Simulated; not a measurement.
Worked calculations on one periodic cell of amorphous Si₃₂C₃₂: Si32C32, 64 atoms, volume 729.4 Å³, made by a melt-quench on the CHGNet potential and relaxed with DFT. It is a model cell: composition and starting density were chosen by hand, and all elements were melted together. These are PBE, scalar-relativistic without spin-orbit coupling (plane waves to 420 eV, PAW) values and carry that method's errors. Sampling: a 2×2×2 Γ-centred mesh; Fermi-Dirac width 0.05 eV; no spin polarisation. Its volume was relaxed, its shape was free, and it stands at a mean pressure of 0.0 GPa with stress components up to 0.3 GPa; the relaxation ran on one k-point at (1/4, 1/4, 1/4). Its density went from a set 3.09 to 2.92 g/cm³. The cell is small and was quenched far faster than a real film, so it is one sample of the glass.

Total energies at the same level (extrapolated to zero smearing): the glass cell -28351.274 eV at 0.0 GPa; 6H silicon carbide, relaxed, -5322.9696 eV for 12 atoms.

How much energy would crystallisation to that phase release at 0 K?

Per atom: -28351.274/64 − (-5322.9696/12) = -442.9887 − (-443.5808) = +0.5921 eV. A formula unit has 2 atoms, so this is 2 × 0.5921 = 1.184 eV, or 114 kJ/mol (1 eV = 96.485 kJ/mol). Read it as an upper bound for a slowly cooled glass; no measured value is set beside it.

The cell was scaled and its atoms relaxed again at each volume (one k-point at (1/4, 1/4, 1/4)): 663.8 Å³, 17.03 GPa; 729.4 Å³, 0.00 GPa; 773.2 Å³, -7.23 GPa.

Estimate the bulk modulus over this range from B = −dP/d ln V.

Between the ends: −(-7.23 − 17.03) / ln(773.2/663.8) = 159 GPa, a mean over the range at 0 K with the atoms relaxed.
